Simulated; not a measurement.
Base system: AlCr₂C (space group P6_3/mmc, No. 194; a = 2.8119 Å, c = 12.5996 Å; non-magnetic). Axes: x lies along a and z along c of the hexagonal cell.

Structures relaxed with DFT with PBEsol, PAW potentials and a 420 eV plane-wave cutoff, spin-orbit coupling left out, earlier PAW set.

Base:

Simulated powder pattern, Cu Kα, λ = 1.54184 Å (kinematic, ideal powder, no thermal factors, no anomalous dispersion; the 14 strongest lines at most, above 2 %, up to 2θ = 90°):

| 2θ (°) | I/Imax (%) | hkl |
|---|---|---|
| 14.06 | 32 | (002) |
| 36.91 | 19 | (100) |
| 37.62 | 6.2 | (101) |
| 42.93 | 100 | (103) |
| 43.08 | 19 | (006) |
| 47.18 | 3.1 | (104) |
| 57.99 | 16 | (106) |
| 66.51 | 18 | (110) |
| 78.87 | 14 | (109) |
| 82.48 | 12 | (203) |
| 82.58 | 14 | (116) |

Now apply this change: uniaxial stress, 5 GPa compression along z, with the cell and atoms free to relax against it.

After the change:

Simulated powder pattern, Cu Kα, λ = 1.54184 Å (kinematic, ideal powder, no thermal factors, no anomalous dispersion; the 14 strongest lines at most, above 2 %, up to 2θ = 90°):

| 2θ (°) | I/Imax (%) | hkl |
|---|---|---|
| 14.27 | 30 | (002) |
| 36.77 | 19 | (100) |
| 37.50 | 6.3 | (101) |
| 42.98 | 100 | (103) |
| 43.77 | 18 | (006) |
| 47.34 | 3.1 | (104) |
| 58.45 | 16 | (106) |
| 66.22 | 18 | (110) |
| 79.87 | 13 | (109) |
| 82.25 | 12 | (203) |
| 82.80 | 14 | (116) |

The indices refer to the base's conventional cell; one index is shown for lines that coincide.

Load acts through the strain it causes; cell and atoms are relaxed under it. Stability under load was not tested beyond the relaxation. Starting moments died away, wholly or in part, for the base; another magnetic solution may exist. All final runs are without spin polarisation.
